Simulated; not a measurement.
Subject: the energy of configuration A over configuration B. The value is E(A) − E(B).

Cell A: a slab of composition Sn73H4 built on Sn (white tin, I4₁/amd) (100), with 33 atoms on that crystal's sites, 77 atoms, rectangular cell of 17.84 × 9.65 Å (172.1 Å²), symmetry P1 within 0.02 Å, 13.7 Å thick under 15 Å of vacuum, in-plane vectors held at the crystal's; planes from bottom to top: Sn6 | Sn12 | Sn18 × 3 | H | SnH | H2, its two faces unlike (dipole correction applied); foreign atoms: two times H bound to 1 Sn at 1.74 Å; H bound to 1 Sn at 1.73 Å; H bound to 1 Sn at 1.77 Å; spin state with PBE: run without spin, k-point mesh 2×4×1.
```
CELL_PARAMETERS angstrom
     17.84307     0.00000     0.00000
      0.00000     9.64670     0.00000
      0.00000     0.00000    28.35655
ATOMIC_POSITIONS crystal
  Sn 0.99333 0.09681 0.25977
  Sn 0.99277 0.03956 0.36752
  Sn 0.16138 0.29185 0.39097
  Sn 0.15841 0.11922 0.29317
  Sn 0.98493 0.11115 0.47978
  Sn 0.98779 0.95847 0.57931
  Sn 0.16221 0.27781 0.59527
  Sn 0.15605 0.11734 0.49765
  Sn 0.99402 0.43026 0.26728
  Sn 0.99217 0.36947 0.37500
  Sn 0.16034 0.62572 0.39009
  Sn 0.16101 0.45360 0.29346
  Sn 0.99052 0.44549 0.48344
  Sn 0.98986 0.29108 0.58061
  Sn 0.16107 0.61526 0.59394
  Sn 0.16322 0.44929 0.49821
  Sn 0.99349 0.76063 0.26054
  Sn 0.99156 0.70456 0.36803
  Sn 0.15975 0.95909 0.39111
  Sn 0.15869 0.78725 0.29301
  Sn 0.98791 0.77789 0.48141
  Sn 0.98812 0.62761 0.58184
  Sn 0.16119 0.95179 0.59567
  Sn 0.16016 0.78686 0.49820
  Sn 0.33150 0.13024 0.28875
  Sn 0.33290 0.96719 0.38701
  Sn 0.50647 0.28719 0.39368
  Sn 0.50232 0.12471 0.29536
  Sn 0.32900 0.12359 0.48891
  Sn 0.32979 0.91024 0.58227
  Sn 0.49828 0.25930 0.59855
  Sn 0.50045 0.13776 0.49712
  Sn 0.33343 0.45993 0.28778
  Sn 0.33423 0.29765 0.38845
  Sn 0.50500 0.61566 0.39136
  Sn 0.50598 0.45434 0.29364
  Sn 0.33435 0.46081 0.48501
  Sn 0.33151 0.32242 0.58322
  Sn 0.50290 0.61081 0.60933
  Sn 0.50374 0.47201 0.50916
  Sn 0.33161 0.80078 0.28776
  Sn 0.33297 0.63120 0.38073
  Sn 0.50466 0.95242 0.39188
  Sn 0.50551 0.78527 0.29509
  Sn 0.33106 0.78602 0.48291
  Sn 0.33101 0.61693 0.61803
  Sn 0.50014 0.93496 0.59263
  Sn 0.50208 0.80690 0.49229
  Sn 0.66736 0.08754 0.26685
  Sn 0.67150 0.04848 0.37567
  Sn 0.82851 0.27391 0.39563
  Sn 0.83266 0.11874 0.29624
  Sn 0.67113 0.11406 0.48453
  Sn 0.67368 0.95728 0.58188
  Sn 0.83036 0.26121 0.61960
  Sn 0.82826 0.26325 0.50902
  Sn 0.66825 0.41783 0.25683
  Sn 0.67047 0.38492 0.36594
  Sn 0.83035 0.60719 0.39602
  Sn 0.82752 0.45402 0.29530
  Sn 0.67266 0.44797 0.48167
  Sn 0.67058 0.29616 0.58232
  Sn 0.83044 0.59205 0.62194
  Sn 0.83250 0.59370 0.51056
  Sn 0.66835 0.75707 0.25880
  Sn 0.67091 0.72037 0.36765
  Sn 0.83304 0.93918 0.39625
  Sn 0.82985 0.78588 0.29539
  Sn 0.67392 0.77887 0.48175
  Sn 0.67194 0.62562 0.58088
  Sn 0.83105 0.92800 0.62255
  Sn 0.82985 0.92675 0.51083
  Sn 0.53552 0.51516 0.70416
  H  0.62097 0.43018 0.70845
  H  0.46740 0.40468 0.72609
  H  0.53984 0.65825 0.74117
  H  0.32364 0.61529 0.68011
```

Cell B: a stack of composition Sn73H4 on the in-plane vectors of Sn (white tin, I4₁/amd) (100), but not a cut of that crystal, 77 atoms, rectangular cell of 17.84 × 9.65 Å (172.1 Å²), symmetry P1 within 0.02 Å, 15.3 Å thick under 15 Å of vacuum, so it may be strained; planes from bottom to top: Sn9 × 8 | H3 | Sn | H; foreign atoms: four times H bound to 1 Sn at 1.72 Å; a model cell; spin state with PBE: run without spin, k-point mesh 2×4×1.
```
Sn73H4
1.0
   17.84307     0.00000     0.00000
    0.00000     9.64670     0.00000
    0.00000     0.00000    30.52294
Sn H
73 4
Direct
  0.99992   0.12699   0.27959
  0.99990   0.96224   0.37148
  0.16657   0.31362   0.33965
  0.16655   0.13984   0.24733
  0.99988   0.10463   0.47554
  0.99990   0.94400   0.56779
  0.16665   0.29168   0.53584
  0.16667   0.12265   0.44394
  0.99991   0.46021   0.27954
  0.99989   0.29554   0.37147
  0.16665   0.64698   0.33977
  0.16660   0.47317   0.24735
  0.99987   0.43791   0.47591
  0.99989   0.27713   0.56801
  0.16668   0.62496   0.53577
  0.16637   0.45599   0.44384
  0.99992   0.79351   0.27956
  0.99990   0.62877   0.37147
  0.16661   0.98035   0.33972
  0.16660   0.80653   0.24743
  0.99991   0.77121   0.47566
  0.99992   0.61056   0.56802
  0.16685   0.95821   0.53582
  0.16645   0.78938   0.44384
  0.33328   0.12632   0.27949
  0.33326   0.96190   0.37149
  0.49992   0.31164   0.33943
  0.49991   0.13733   0.24735
  0.33330   0.10704   0.47599
  0.33317   0.94630   0.56808
  0.49992   0.29153   0.53586
  0.49992   0.12291   0.44387
  0.33323   0.45979   0.27955
  0.33320   0.29506   0.37147
  0.49992   0.64496   0.33944
  0.49990   0.47058   0.24738
  0.33301   0.44036   0.47569
  0.33318   0.27986   0.56799
  0.49986   0.62512   0.53559
  0.49992   0.45612   0.44394
  0.33326   0.79308   0.27957
  0.33329   0.62852   0.37153
  0.49992   0.97809   0.33933
  0.49991   0.80392   0.24724
  0.33307   0.77368   0.47575
  0.33317   0.61317   0.56800
  0.49989   0.95868   0.53585
  0.49987   0.78952   0.44387
  0.66654   0.12636   0.27950
  0.66657   0.96194   0.37150
  0.83324   0.31372   0.33962
  0.83328   0.13990   0.24730
  0.66653   0.10699   0.47605
  0.66660   0.94628   0.56812
  0.83309   0.29168   0.53586
  0.83310   0.12262   0.44394
  0.66657   0.45980   0.27955
  0.66664   0.29509   0.37147
  0.83317   0.64706   0.33978
  0.83322   0.47324   0.24733
  0.66679   0.44024   0.47574
  0.66657   0.27982   0.56810
  0.83316   0.62493   0.53577
  0.83339   0.45597   0.44384
  0.66655   0.79311   0.27958
  0.66654   0.62852   0.37154
  0.83320   0.98045   0.33972
  0.83322   0.80659   0.24744
  0.66669   0.77368   0.47569
  0.66666   0.61318   0.56791
  0.83294   0.95818   0.53583
  0.83334   0.78934   0.44386
  0.50140   0.57136   0.69185
  0.50099   0.56784   0.74817
  0.41911   0.64260   0.67299
  0.50984   0.40546   0.67188
  0.57571   0.66911   0.67358
```

Computed with an electronic-structure code (plane waves, PAW), the program's default PAW set, cutoff 420 eV, 500 eV for r2SCAN. The structures are at rest with PBE, within the held lattices; other levels are single points on them. Neutral cells; Fermi-Dirac smearing of at most 0.10 eV in the solids, energies taken to zero width. The lattices are those relaxed with PBE or held as stated, so at other levels the solids can be strained, which adds to the spread. Larger cells are relaxed from a start prepared with the learned potential CHGNet, on a coarser mesh till forces fall under 0.03 eV/Å, which some starts already meet. A dispersion term (D3(BJ), or D4 for r2SCAN) was computed beside these levels and is taken off wherever the name lacks it. The PAW files were made for PBE and serve at the other functionals too. Space groups of crystals are read within 0.01 Å. Static lattices, no vibrational contributions. The structures are the rest points that the relaxations reached, not proven lowest. Spin-orbit coupling is left out. Values are for these cell sizes.

Levels: PBE, PBE+D3(BJ), r2SCAN, r2SCAN+D4.

Problem. Which lies lower at each level?

Solution. B: PBE (0.42), PBE+D3(BJ) (0.19); A: r2SCAN (-0.75), r2SCAN+D4 (-0.81) (values in eV; within 0.05 eV of zero counts as too close to call). The levels shown span 1.23 eV, from r2SCAN+D4 (-0.81) to PBE (0.42). They disagree on the sign.

The program is a code for electronic structure.
